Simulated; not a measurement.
Electronic density of states of amorphous silicon (Si₆₄), density 2.28 g/cm³, on a 2×2×2 Γ-centred mesh with a Gaussian width of 0.1 eV; energies count from the Fermi level. Cell and mesh are small, so fine structure isn't converged. Computed with PBE, scalar-relativistic without spin-orbit coupling (plane waves to 420 eV, PAW). Sampling: a 2×2×2 Γ-centred mesh; Fermi-Dirac width 0.05 eV; no spin polarisation. The levels at the Fermi energy are partly filled. A closed spacing in one fast-quenched cell at PBE doesn't show the material to be a metal.

It comes from a melt-quench run on a machine-learned potential (CHGNet), relaxed afterwards by DFT. The hot cell started wider than the set density and was brought back towards it in steps. It is the lowest in DFT energy of 2 quenches. It is a model cell: composition and starting density were chosen by hand, and all elements were melted together. No dispersion term was used. A short ab initio anneal came between quench and relaxation. Its density started from a set value of 2.28 and ended at 2.28 g/cm³. The quench (nominally 58 K/ps over its main leg) was far faster than any real one, so the model tends to hold more defects than a real film. A cell of this size samples the disorder only roughly. The volume was held where the preparation left it, at a PBE pressure of 0.2 GPa. Stress components on the final sampling reach 0.9 GPa. On a 2×2×2 Γ-centred mesh force components of up to 0.26 eV/Å stay, since the relaxation ran on one k-point at (1/4, 1/4, 1/4).

(E - EF (eV), states/(eV atom)): (-12.00, 0.11); (-11.90, 0.11); (-11.80, 0.12); (-11.70, 0.14); (-11.60, 0.17); (-11.50, 0.14); (-11.40, 0.12); (-11.30, 0.16); (-11.20, 0.22); (-11.10, 0.22); (-11.00, 0.21); (-10.90, 0.19); (-10.80, 0.18); (-10.70, 0.18); (-10.60, 0.22); (-10.50, 0.22); (-10.40, 0.18); (-10.30, 0.20); (-10.20, 0.27); (-10.10, 0.27); (-10.00, 0.29); (-9.90, 0.36); (-9.80, 0.37); (-9.70, 0.33); (-9.60, 0.27); (-9.50, 0.25); (-9.40, 0.25); (-9.30, 0.24); (-9.20, 0.25); (-9.10, 0.29); (-9.00, 0.25); (-8.90, 0.25); (-8.80, 0.29); (-8.70, 0.31); (-8.60, 0.31); (-8.50, 0.27); (-8.40, 0.29); (-8.30, 0.24); (-8.20, 0.26); (-8.10, 0.29); (-8.00, 0.27); (-7.90, 0.28); (-7.80, 0.29); (-7.70, 0.24); (-7.60, 0.23); (-7.50, 0.31); (-7.40, 0.28); (-7.30, 0.26); (-7.20, 0.25); (-7.10, 0.27); (-7.00, 0.29); (-6.90, 0.25); (-6.80, 0.22); (-6.70, 0.29); (-6.60, 0.28); (-6.50, 0.25); (-6.40, 0.26); (-6.30, 0.26); (-6.20, 0.29); (-6.10, 0.27); (-6.00, 0.29); (-5.90, 0.29); (-5.80, 0.25); (-5.70, 0.23); (-5.60, 0.28); (-5.50, 0.29); (-5.40, 0.27); (-5.30, 0.28); (-5.20, 0.33); (-5.10, 0.33); (-5.00, 0.32); (-4.90, 0.31); (-4.80, 0.29); (-4.70, 0.29); (-4.60, 0.29); (-4.50, 0.33); (-4.40, 0.39); (-4.30, 0.38); (-4.20, 0.35); (-4.10, 0.42); (-4.00, 0.43); (-3.90, 0.41); (-3.80, 0.42); (-3.70, 0.48); (-3.60, 0.55); (-3.50, 0.50); (-3.40, 0.46); (-3.30, 0.48); (-3.20, 0.49); (-3.10, 0.51); (-3.00, 0.51); (-2.90, 0.52); (-2.80, 0.51); (-2.70, 0.54); (-2.60, 0.55); (-2.50, 0.54); (-2.40, 0.54); (-2.30, 0.56); (-2.20, 0.59); (-2.10, 0.57); (-2.00, 0.55); (-1.90, 0.55); (-1.80, 0.58); (-1.70, 0.56); (-1.60, 0.52); (-1.50, 0.50); (-1.40, 0.48); (-1.30, 0.46); (-1.20, 0.47); (-1.10, 0.47); (-1.00, 0.47); (-0.90, 0.50); (-0.80, 0.43); (-0.70, 0.34); (-0.60, 0.32); (-0.50, 0.29); (-0.40, 0.25); (-0.30, 0.25); (-0.20, 0.24); (-0.10, 0.22); (0.00, 0.18); (0.10, 0.18); (0.20, 0.18); (0.30, 0.19); (0.40, 0.25); (0.50, 0.26); (0.60, 0.31); (0.70, 0.32); (0.80, 0.36); (0.90, 0.40); (1.00, 0.43); (1.10, 0.42); (1.20, 0.43); (1.30, 0.46); (1.40, 0.50); (1.50, 0.46); (1.60, 0.51)
